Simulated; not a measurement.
# L1₂ (Cu3Au-type) Pd3Fe

Calculation: PBE0 (PAW).

Numerical settings: plane-wave cutoff 460 eV, 8×8×8 k mesh, Fermi–Dirac smearing 0.05 eV, spin-polarised with parallel moments, scalar-relativistic PAW data made under PBE.

Cell: measured lattice: a = b = c = 3.8490 Å, α = β = γ = 90.00°.

| Item | Value |
|---|---|
| magnetic moment (largest site, within a sphere) | 3.83 μB |

Note: cell and atoms aren't relaxed at this level (pressure 3.1 GPa).

Moments are spin moments.

Static lattice: no zero-point or thermal effects.
